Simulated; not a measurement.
For HfSi (model structure, started from the CsCl type, Pm-3m, No. 221, 2 atoms in the cell), PBE (plane waves, PAW) gives:

```
Quantity                  Result
------------------  ------------
lattice constant a       3.287 Å
cohesive energy     5.73 eV/atom
```

### Question
What does r²SCAN (plane waves, PAW) give for the same quantities?

### Answer

- lattice constant a: 3.272 Å (drops by 0.5 %)
- cohesive energy: 5.71 eV/atom (hardly moves)

Changes are worked out from the printed values.

Unless a cell is named, each level is at its own relaxed cell (PBE 17.76, r²SCAN 17.52 Å³/atom).

Levels without +SOC leave out spin–orbit coupling, which shifts energies and cells of such heavy elements.

The program's density-functional and Hartree–Fock values are scalar-relativistic unless marked +SOC, with PAW data made under PBE.

A model structure was made by putting elements into a prototype or built by hand; it is no filed structure, need not be a known phase, and can be a saddle point held by its symmetry.
